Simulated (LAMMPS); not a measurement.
Atomistic model of a symmetric tilt boundary about [001] in Pt (fcc), boundary plane (11 9 0) of one grain on (11 -9 0) of the other.

All values are model results, not measurements: classical force field (static), pair style eam, the elements' _u3.eam files (universal-3 set of Foiles, Baskes and Daw); code LAMMPS.

```yaml
boundary energy (lowest found): 0.557 J/m²
excess_volume: 0.07 Å
"Σ": 101
rotation_about_the_axis: 78.58 °
disorientation (full cubic symmetry): 11.42 °
largest_excess_energy_of_an_atom: 0.37 eV
lattice constant at 0 K: 3.920 Å
cost: very roughly 120 core-seconds
```

Potential: the _u3.eam files of the LAMMPS distribution; the Cu file's header cites Foiles et al, Phys Rev B, 33, 7983 (1986).
